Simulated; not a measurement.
Base system: Cu in the fcc (Cu type) structure (space group Fm-3m, No. 225; a = 3.630 Å).

(Cell as relaxed with PBE.)

Levels (PAW): PBE (420 eV, scalar-relativistic without spin-orbit coupling); r2SCAN (500 eV, spin-orbit coupling left out).

Each level relaxes its own structure.

```json
[
 {"base": "volume per atom", "PBE": "11.96 Å³", "r2SCAN": "11.44 Å³"},
 {"base": "lattice parameter a", "PBE": "3.630 Å", "r2SCAN": "3.577 Å"},
 {"base": "band gap", "PBE": "zero", "r2SCAN": "zero"}
]
```

One thing is altered: a fraction x = 0.5 of the Cu sites is given to Ni, ordered in a cell of 4 atoms (starting symmetry I4_1/amd) and fully relaxed.

| quantity | PBE | r2SCAN |
|---|---|---|
| mixing energy (to 0.01 eV only: unlike meshes or grids) | +0.04 eV/atom | (withheld) |
| shortest interatomic distance | 2.517 Å | (withheld) |
| deviation of the volume from the linear (Vegard-type) interpolation | -0.7 % | (withheld) |
| band gap | zero | (withheld) |

Task: What does r2SCAN give?

Result: 
- mixing energy (to 0.01 eV only: unlike meshes or grids), r2SCAN: +0.06 eV/atom
- shortest interatomic distance, r2SCAN: 2.483 Å
- deviation of the volume from the linear (Vegard-type) interpolation, r2SCAN: -0.5 %
- band gap, r2SCAN: zero

PBE's mixing energy lies 0.02 eV/atom below r2SCAN's; PBE's shortest interatomic distance lies 0.034 Å above r2SCAN's (1.4 %); PBE's deviation of the volume from the linear lies 0.11 % below r2SCAN's; the two agree on the band gap. Neither level is exact; r2SCAN is the comparison here, not a measurement.

The magnetic state is the one reached from the starting moments; the real material's order can differ, and small cells can't hold many antiferromagnetic ones. These are small ordered cells, not random alloys; other orderings at the same x differ. No phonon test of stability was made. Spin-polarised in the final run: PBE CuNi, PBE Ni, r2SCAN CuNi and r2SCAN Ni; the other runs are not.
